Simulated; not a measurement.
The starting structures come from a database of crystals and need not be the phases stable at ambient conditions.

 Where the default PAW files enter, the runs use the earlier of the program's two default sets.

The decay constant κ of evanescent states in the gap governs leakage through a thin film.

Input:

```
GeSe2
1.0
    6.36587     0.00000     0.00000
    0.82953     6.31159     0.00000
    2.76817    -3.15579     4.19783
Ge Se
2 4
Direct
  0.25000   0.25000   0.50000
  0.00000   0.00000   0.00000
  0.36296   0.88704   0.51204
  0.62500   0.12500   0.01204
  0.88704   0.36296   0.48796
  0.12500   0.62500   0.98796
```

Space group of this cell: I-42d. The cell is taken as given; by LDA its mean pressure is -1.8 GPa.

Transport runs along the normal of the first two printed cell vectors, the (110) plane of the conventional cell.

No gap correction and no spin-orbit coupling; mid-gap values are interpolated between computed energies.

Question: Predict the band gap and the smallest decay constant κ at mid-gap from LDA.

Answer: Gap 1.52 eV on a 8×8×8 mesh; κ = 0.158 1/Å, at the zone centre.
